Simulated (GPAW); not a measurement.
```
CaPdF6
1.0
    2.57050     1.48408     4.89179
   -2.57050     1.48408     4.89179
    0.00000    -2.96816     4.89179
Ca Pd F
1 1 6
Cartesian
  0.00752  -0.00093   7.40931
 -0.01689   0.02510   0.11749
  0.83850  -1.68321   6.00532
 -0.80614   1.62555   8.64785
  1.08024   1.57764   5.95873
 -1.07601  -1.58161   8.68289
 -1.85339   0.17932   5.96334
  1.82617  -0.14186   8.57890
```

Method: PBEsol, GPAW PAW datasets PBEsol (made by gpaw-setup) (plane waves; GPAW).

The set-up and first iterations of a GPAW log for CaPdF₆ (P1, 8 atoms in the cell):

```
Input parameters:
  convergence: {bands: -6,
                forces: 0.001}
  kpts: {gamma: True,
         size: (4, 4, 4)}
  maxiter: 100
  mode: {ecut: 900,
         name: pw}
  nbands: -8
  occupations: {name: fermi-dirac,
                width: 0.05}
  symmetry: {symmorphic: False,
             tolerance: 0.0005}
  xc: PBEsol

species:
  Ca:
    name: Calcium
    Z: 20.0
    valence: 10
    core: 10
    charge: 0.0
    file: Ca.PBEsol.gz

    # Using partial waves for Ca as LCAO basis

  Pd:
    name: Palladium
    Z: 46.0
    valence: 16
    core: 30
    charge: 0.0
    file: Pd.PBEsol.gz

    # Using partial waves for Pd as LCAO basis

  F:
    name: Fluorine
    Z: 9.0
    valence: 7
    core: 2
    charge: 0.0
    file: F.PBEsol.gz

    # Using partial waves for F as LCAO basis

Reference energy: -171884.231635  # eV

Spin-paired calculation

Convergence criteria:
   [... lines left out ...]
  External potential:
    NoExternalPotential

XC parameters: PBEsol with 2 nearest neighbor stencil

Number of atoms: 8
Number of atomic orbitals: 41
Number of bands in calculation: 42
Number of valence electrons: 68
Bands to converge: 36

Density initialized from atomic densities
  41 bands from LCAO basis set
  1 band from random numbers

Atomic positions and initial magnetic moments

Positions:
   0 Ca     0.007516   -0.000929    7.409310    ( 0.0000,  0.0000,  0.0000)
   1 Pd    -0.016888    0.025105    0.117486    ( 0.0000,  0.0000,  0.0000)
   2 F      0.838504   -1.683210    6.005317    ( 0.0000,  0.0000,  0.0000)
   3 F     -0.806141    1.625548    8.647854    ( 0.0000,  0.0000,  0.0000)
   4 F      1.080237    1.577643    5.958727    ( 0.0000,  0.0000,  0.0000)
   5 F     -1.076006   -1.581611    8.682893    ( 0.0000,  0.0000,  0.0000)
   6 F     -1.853393    0.179323    5.963340    ( 0.0000,  0.0000,  0.0000)
   7 F      1.826174   -0.141863    8.578899    ( 0.0000,  0.0000,  0.0000)

Unit cell:
           periodic     x           y           z      points  spacing
  1. axis:    yes    2.570505    1.484082    4.891793    40     0.1065
  2. axis:    yes   -2.570505    1.484082    4.891793    40     0.1065
  3. axis:    yes    0.000000   -2.968164    4.891793    40     0.1065

  Lengths:   5.721856   5.721856   5.721856
  Angles:   53.390288  53.390288  53.390282

Effective grid spacing dv^(1/3) = 0.1205
     iter     time        total  log10-change:
                         energy   eigst   dens  force
iter:   1 --:--:--   -49.205182   +0.23
iter:   2 --:--:--   -45.295281   -0.62  -1.20
iter:   3 --:--:--   -36.316818   -0.00  -1.25
iter:   4 --:--:--   -36.372085   -1.23  -1.50
iter:   5 --:--:--   -37.181191   -1.09  -1.51
iter:   6 --:--:--   -36.110120   -0.89  -1.63
iter:   7 --:--:--   -36.113079   -2.00  -2.19
iter:   8 --:--:--   -36.036320   -2.10  -2.20
iter:   9 --:--:--   -36.039017   -3.33  -2.42
iter:  10 --:--:--   -36.039047c  -4.38  -2.64
iter:  11 --:--:--   -36.039213c  -3.54  -2.67
iter:  12 --:--:--   -36.037339c  -3.65  -2.85
iter:  13 --:--:--   -36.037044c  -4.70  -3.07
iter:  14 --:--:--   -36.036443c  -4.18  -3.12
```

Will this run converge, and how will it end?

The run converged in 25 iterations. Its thresholds were met; that alone does not show that basis and mesh suffice. It ends on: free energy E − TS (from the program's reference atoms) -36.0362 eV; top of the valence band (on the code's own zero) 0.46 eV; gap on the k-point mesh 2.06 eV; largest force (vector length) 8.289 eV/Å. The log goes on:

```
   [... 2 lines left out ...]
iter:  17 --:--:--   -36.036229c  -4.79  -3.36
iter:  18 --:--:--   -36.036248c  -5.20  -3.51
iter:  19 --:--:--   -36.036240c  -6.59  -3.94
iter:  20 --:--:--   -36.036233c  -6.23  -3.96
iter:  21 --:--:--   -36.036236c  -6.25  -4.12c
iter:  22 --:--:--   -36.036236c  -7.65c -4.43c
iter:  23 --:--:--   -36.036236c  -7.49c -4.47c -2.47
iter:  24 --:--:--   -36.036236c  -8.00c -4.61c -2.81
iter:  25 --:--:--   -36.036236c  -7.96c -4.70c -3.20c
Converged after 25 iterations.

Dipole moment: (0.477868, -1.128553, -4.460751) |e|*Ang

Energy contributions relative to reference atoms: (reference = -171884.231635)

Kinetic:        +40.654398
Potential:      -42.032230
External:        +0.000000
XC:             -33.878073
Entropy (-ST):   -0.000000
Local:           -0.780330
SIC:             +0.000000
--------------------------
Free energy:    -36.036236
Extrapolated:   -36.036236

Showing only first 2 kpts
 Kpt  Band  Eigenvalues  Occupancy
  0    32      0.10518    2.00000
  0    33      0.14937    2.00000
  0    34      2.57002    0.00000
  0    35      3.07007    0.00000

  1    32      0.14831    2.00000
  1    33      0.29537    2.00000
  1    34      2.64287    0.00000
  1    35      3.12764    0.00000

Fermi level: 1.49070

Gap: 2.059 eV
Transition (v -> c):
  (s=0, k=9, n=33, [0.00, 0.50, 0.50]) -> (s=0, k=9, n=34, [0.00, 0.50, 0.50])
No difference between direct/indirect transitions
   [... lines left out ...]
  1 Pd    1.36179   -0.27429   -8.17126
  2 F     0.64212    1.50769    1.41281
  3 F     0.12309    0.66109    0.87873
  4 F    -3.56847    0.03532    2.84421
  5 F     0.28937    0.33701    0.10789
  6 F     1.08211   -1.88362    1.99426
  7 F     0.33781   -0.29310    0.94042

Stress tensor:
    -0.049576     0.007838     0.017334
     0.007838    -0.015211     0.003859
     0.017334     0.003859    -0.017023
Stress (GPa, Voigt): [-7.943  -2.4371 -2.7274  0.6183  2.7771  1.2558]
```

For comparison: a first run was changed to give this one (atoms moved at random), and from it to this one the free energy rises by 105 meV/atom, the largest force goes from 0.060 to 8.289 eV/Å and the gap on the mesh goes from 2.136 to 2.059 eV.

The starting cell comes from a database of computed structures (which also holds hypothetical and non-ambient phases and stackings), without a prior relaxation at this level. For this run, on top of that: atoms moved at random. Forces in this geometry exceed 1 eV/Å.

The run was DFT PBEsol, plane waves, GPAW PAW datasets PBEsol (made by gpaw-setup). Main settings of its input:

```
key                        value
-------------------  -----------
mode                          pw
ecut                      900 eV
xc                        PBEsol
kpts                       4 4 4
mesh shift (steps)         0 0 0
occupations.name     fermi-dirac
occupations.width        0.05 eV
nbands                        -8
convergence.forces    0.001 eV/Å
convergence.bands             -6
symmetry.symmorphic        false
symmetry.tolerance        0.0005
```
